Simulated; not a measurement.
Start of a relaxation of (Ga,In)(As,P) alloy cell Ga9In7As8P8 (zinc blende start), prepared with a machine-learned potential:

```
CELL_PARAMETERS angstrom
     -5.80614     5.80829     5.80484
      5.81147    -5.81486     5.81674
      5.80382     5.81254    -5.81141
ATOMIC_POSITIONS crystal
  Ga 0.00872 0.26087 0.75628
  Ga 0.00589 0.50749 0.50099
  Ga 0.99871 0.73761 0.23684
  In 0.24368 0.98175 0.74093
  Ga 0.98587 0.98518 0.00472
  Ga 0.25806 0.26677 0.50830
  Ga 0.23441 0.49710 0.24156
  Ga 0.50123 0.74611 0.75829
  In 0.23918 0.74479 0.99235
  In 0.50458 0.00079 0.49347
  In 0.50987 0.25546 0.26812
  Ga 0.75066 0.51440 0.75312
  In 0.48888 0.50433 0.98677
  In 0.74999 0.74138 0.50117
  Ga 0.75007 0.00339 0.24243
  In 0.76936 0.24770 0.01244
  P  0.23691 0.49509 0.00299
  P  0.25130 0.73057 0.73883
  As 0.23694 0.00225 0.48178
  As 0.50498 0.25255 0.00254
  As 0.23362 0.24736 0.24693
  P  0.50236 0.50366 0.73708
  As 0.48338 0.73380 0.50069
  P  0.74497 0.98119 0.99750
  P  0.50965 0.99240 0.23970
  As 0.76483 0.27225 0.75548
  P  0.77201 0.50307 0.51992
  P  0.98655 0.74619 0.99759
  As 0.76148 0.76056 0.24673
  As 0.99927 0.01312 0.76947
  As 0.00083 0.25633 0.50012
  P  0.01174 0.51450 0.26487
```

Calculation: PBE (plane waves to 420 eV, PAW). No spin–orbit coupling. Its k-point mesh 3×3×3, Fermi–Dirac width 0.01 eV.

Held fixed: nothing of the cell; free forces relaxed under 0.03 eV/Å.

Problem. What does it relax into, and how much energy is released?

Solution. The energy falls by 0.189 eV, and the end has space group P1.

```
CELL_PARAMETERS angstrom
     -5.81294     5.81468     5.81708
      5.81653    -5.82023     5.82622
      5.80937     5.81666    -5.82263
ATOMIC_POSITIONS crystal
  Ga 0.00594 0.26009 0.75645
  Ga 0.00780 0.50487 0.50305
  Ga 0.99846 0.74597 0.23970
  In 0.24398 0.98793 0.74299
  Ga 0.98761 0.99134 0.00519
  Ga 0.25077 0.25985 0.50158
  Ga 0.23588 0.49557 0.24576
  Ga 0.49750 0.74130 0.75126
  In 0.24348 0.74547 0.99565
  In 0.50366 0.99978 0.49501
  In 0.50686 0.25319 0.26349
  Ga 0.75393 0.51184 0.75239
  In 0.49275 0.50194 0.99011
  In 0.75142 0.74595 0.50235
  Ga 0.75407 0.00269 0.24556
  In 0.76474 0.25071 0.00894
  P  0.23808 0.49226 0.00385
  P  0.25199 0.73463 0.74051
  As 0.23885 0.00266 0.48355
  As 0.50313 0.24987 0.00137
  As 0.23401 0.24742 0.24787
  P  0.50021 0.49834 0.73499
  As 0.48527 0.73378 0.49787
  P  0.74391 0.98337 0.99654
  P  0.51220 0.99465 0.24307
  As 0.76303 0.26791 0.75322
  P  0.77109 0.50416 0.51692
  P  0.98864 0.74996 0.99810
  As 0.76029 0.75994 0.24828
  As 0.99845 0.01310 0.76850
  As 0.00200 0.25416 0.50165
  P  0.01002 0.51531 0.26424
```
